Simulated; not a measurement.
AlSb under load (space group Imm2), r2SCAN with spin-orbit coupling, rigid bands. Condition of this run: uniaxial stress along [110] of -2 GPa (compression positive) (the target of the relaxation). Band gap 1.09 eV, N_c = 1.97e19 cm⁻³ and N_v = 4.31e18 cm⁻³ at 300 K, conductivity masses along x (a = (0.04, 3.13, 3.05) Å; b = (3.13, 0.04, 3.05) Å; c = (3.16, 3.16, 0.00) Å) of 0.246 mₑ (electrons) and 0.328 mₑ (holes). Take k_BT = 0.02585 eV.

Problem. What thermal injection velocity √(2k_BT/πm) limits a ballistic channel along x?

Solution. 1.08e7 cm/s for electrons and 9.39e6 cm/s for holes, a ratio of √(m_h/m_e) = 1.15, for dilute carriers.

Problem. A film of it is 5 nm thick, with its normal along x. Estimate the confinement energies in an infinite well.

Solution. ħ²π²/(2m t²) = 0.376 eV·nm²/(m/mₑ × t²) gives 61.1 meV for electrons and 45.9 meV for holes, so the gap would widen to about 1.20 eV. Finite barriers and nonparabolic bands lower this, and with several valleys or bands the heaviest mass along the normal sets the lowest level, not this average.

Problem. What built-in voltage has an abrupt junction with N_A = 1e16 and N_D = 1e17 cm⁻³, all dopants ionised?

Solution. V_bi = E_g/e − (k_BT/e) ln(N_c N_v/(N_A N_D)) = 1.09 − 0.02585 × 11.35 = 0.80 V, for the computed gap.

Rigid bands with the computed gap; masses take one relaxation time for all states.
